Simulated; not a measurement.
**BaAg2GeS4: response to strain**

The reference is BaAg₂GeS₄ (space group I-42m, No. 121; a = 6.726 Å, c = 8.050 Å). Axes: x, y, z lie along a, b, c of the conventional cell.

Strains are applied to the cell and any free atomic positions relax; under biaxial strain the out-of-plane vector relaxes too.

Calculations: Kohn–Sham DFT with the PBEsol functional, run with PAW and 420 eV plane waves, no SOC.

Notes on the quantities. energy relative to the base: free energy F.

```csv
"biaxial strain, plane normal [001], relaxed out of plane (%)",energy relative to the base (meV/atom)
0,0.0
0.75,0.7
1.5,?
2.25,6.8
3,12.0
```

Task: Fit ΔE = Aε² + Bε³ (ε in %) to the rows shown and predict the withheld row.

Result: Least squares on the printed values gives A = 1.35 and B = -0.0069 meV/atom (largest residual 0.1 meV/atom); this predicts 3.0 meV/atom, and the run gives 3.0 meV/atom, in agreement.

No phonon test of stability was made.
